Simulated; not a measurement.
**Ca(OH)₂ (P-3m1, No. 164): properties by level of theory**

```csv
level (code),lattice parameter a (Å),lattice parameter c (Å)
PBEsol,3.561,4.767
PBE-D4,3.594,4.832
rVV10,3.599,4.804
HSE06,3.599,4.985
```

Caveats: the relaxation could not lower the start's symmetry, so the cell can be a saddle point above a distorted one (PBEsol, PBE-D4, rVV10, HSE06). The program's density-functional and Hartree–Fock values are scalar-relativistic unless marked +SOC, with PAW data made under PBE.

Computed values are for the static lattice.

The program is a code for electronic structure.
